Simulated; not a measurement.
Time series of an NVE run of composition Si3C, cell Si48C16, brought to this temperature after a much hotter stage, at a temperature that wasn't checked against the liquidus, so perhaps supercooled [in the run: it was liquid; density 2.37 g/cm³]. These are r2SCAN (plane waves, PAW) values and carry that method's errors. Free energies are counted from the first row's. On the run's last frame a denser k-mesh moved the forces by 0.063 eV/Å rms, the static pressure by 0.03 GPa and the free energy by 6 meV/atom, which is about how far such values are converged.

```tsv
t (fs)	F − F0 (eV)	E_kin (eV)	P (GPa)
0.0	0.000	22.214	-0.73
32.0	2.057	20.156	-1.56
64.0	0.559	21.649	-0.88
96.0	-0.942	23.143	0.82
128.0	0.690	21.525	-0.70
160.0	-1.093	23.297	2.60
192.0	-0.250	22.455	-0.02
224.0	3.524	18.686	-0.08
256.0	2.588	19.626	-0.74
288.0	-1.385	23.594	-0.97
320.0	0.959	21.251	-1.15
352.0	1.186	21.027	-0.54
384.0	1.081	21.113	2.52
416.0	-0.257	22.468	-2.29
448.0	-4.422	26.624	2.01
480.0	-1.090	23.303	-0.38
512.0	2.548	19.659	1.28
544.0	1.914	20.297	2.02
576.0	-1.205	23.406	2.32
608.0	-1.206	23.411	2.80
640.0	-0.626	22.832	1.66
672.0	-0.933	23.127	0.73
704.0	-1.992	24.202	-1.35
736.0	-0.135	22.355	-0.35
768.0	-2.512	24.727	0.60
800.0	1.109	21.110	-0.82
832.0	1.223	20.988	-0.56
864.0	-2.785	24.991	-0.77
896.0	3.152	19.065	1.97
928.0	0.205	22.003	3.75
960.0	-2.606	24.814	0.82
992.0	-1.746	23.958	1.47
1024.0	-0.646	22.853	2.60
1056.0	0.585	21.624	3.81
1088.0	-0.872	23.077	0.01
1120.0	1.417	20.798	2.31
1152.0	-1.328	23.535	0.16
1184.0	0.195	22.011	0.15
1216.0	1.834	20.381	-0.31
1248.0	1.142	21.059	2.52
1280.0	0.152	22.058	1.66
1312.0	-0.454	22.664	2.10
1344.0	-0.940	23.156	2.19
1376.0	2.164	20.053	1.78
1408.0	0.647	21.566	-1.02
1440.0	1.483	20.725	1.37
1472.0	-0.861	23.067	0.71
1504.0	0.851	21.362	2.89
1536.0	1.328	20.881	-0.49
1568.0	-0.624	22.842	-1.66
1600.0	0.492	21.715	-1.65
1632.0	1.812	20.386	0.12
1664.0	0.899	21.313	0.74
1696.0	-0.546	22.754	3.32
```

Question: Estimate the mean temperature and pressure of the run and judge its energy conservation.

Answer: With 3N − 3 = 189 degrees of freedom, T = 2⟨E_kin⟩/((3N − 3)k_B) = 2710 ± 35 K over all steps; mean pressure 0.77 ± 0.37 GPa; F + E_kin drifts by 0.00 meV/atom per ps, negligible against the kinetic energy.
